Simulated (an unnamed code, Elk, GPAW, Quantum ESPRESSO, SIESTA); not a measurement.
# FeO (Fm-3m, 4 atoms in the cell) computed with different codes at matched settings

Self-consistent single point, at a second geometry (lattice scaled by 0.98). First geometry:

```xyz
4
Lattice="4.3439 2.1719 2.1719 2.1719 4.3439 2.1719 2.1719 2.1719 4.3439" Properties=species:S:1:pos:R:3 pbc="T T T"
Fe     0.0000     0.0000     0.0000
Fe     4.3439     4.3439     4.3439
O      2.1719     2.1719     2.1719
O      6.5158     6.5158     6.5158
```
Moments meant for the start (each program seeds them in its own way; μB, in the order of the atoms Fe Fe O O): 4.0 -4.0 0.0 0.0.

Shared settings, as the unnamed code writes them: kpoints.mp_grid.grid = 7 7 7; scf.occupations.method = fermi_dirac; scf.occupations.width = 0.02 eV. Potentials and cutoffs stand in the table.

| code | model | ΔF from the first geometry (meV/atom) | pressure (GPa) | cutoff |
|---|---|---|---|---|
| GPAW | PBE, GPAW PAW datasets PBE (gpaw-data 1.0.1) | 4.7 | – | 900 eV |
| Quantum ESPRESSO | PBE, PSlibrary PAW (PBE) pseudopotentials | -2.0 | 4.80 | 55 Ry |
| unnamed code | PBE, default PAW files | -1.9 | 4.45 | 420 eV |
| SIESTA | GGA PBE, numerical atomic orbitals DZP, PseudoDojo PBE standard norm-conserving potentials (rewritten from UPF to PSML) | -10.4 | 2.96 | grid 400 Ry |
| Elk | PBE, all-electron FP-LAPW, Elk's shipped species files, LAPW+lo basis | -2.4 | – | rgkmax 7.5 |

A dash marks a value that a program does not give, or that is left out as unsure.

On the unnamed code's run: the magnetic order is the one reached from the typed start; others were not searched systematically. The program warned that, by what it read of turns of the moments, another magnetic order lies lower.

The spread over the programs that give each value: ΔF from the first geometry within 15.1 meV/atom; pressure within 1.84 GPa. GPAW alone gives a positive ΔF, while Quantum ESPRESSO, the unnamed code and Elk agree closely on a small negative one. FeO has several close-lying electronic states in PBE, and GPAW may have reached different ones at the two geometries, so its ΔF is not a safe measure of the effect of compression, nor is the spread in ΔF one of the potentials' accuracy.

SIESTA uses small atom-centred bases, whose incompleteness enters pressures, forces and empty levels differently from a plane-wave cutoff. Elk treats all electrons, but the usual bases taken here (sphere radii, linearisation, local orbitals, empty states) were not tested for convergence, so the values are no reference for the others. The unnamed code's pressure is given at a fixed set of plane waves, as the other plane-wave codes print theirs; with its correction for the finite basis it is 5.12 GPa (the shift of 0.67 GPa shows how far the cutoff is from converged). The pressure of GPAW is left out: its cutoff lies under the one at which its stress was checked. In the pressure, SIESTA (by 1.66) lies more than 1 GPa from the median of the plane-wave programs.

The starting cell has typed, rounded lattice constants, without a prior relaxation at this level. Its lattice was rescaled by a random factor within 2.5 % of one. For this run, on top of that: lattice scaled by 0.98.

Keys are those of the unnamed code.
